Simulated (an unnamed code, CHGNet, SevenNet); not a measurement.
**How the lattice constant a of LaC₂ (I4/mmm, No. 139) moves with the method**

No measured value is used here.

Put these levels in order of the lattice constant a that they give for LaC₂ (I4/mmm, No. 139), smallest first: CHGNet 0.3.0, LDA (unnamed code), PBE-D3(BJ) (unnamed code), SevenNet-l3i5.

LDA (3.860 Å), PBE-D3(BJ) (3.913 Å), CHGNet 0.3.0 (3.938 Å), SevenNet-l3i5 (3.949 Å)

The unnamed code's density-functional and Hartree–Fock values are scalar-relativistic unless marked +SOC, with PAW data made under PBE.

Machine-learned potentials (CHGNet 0.3.0, SevenNet-l3i5) are trained on DFT data: a solid inside that data is no test of them.
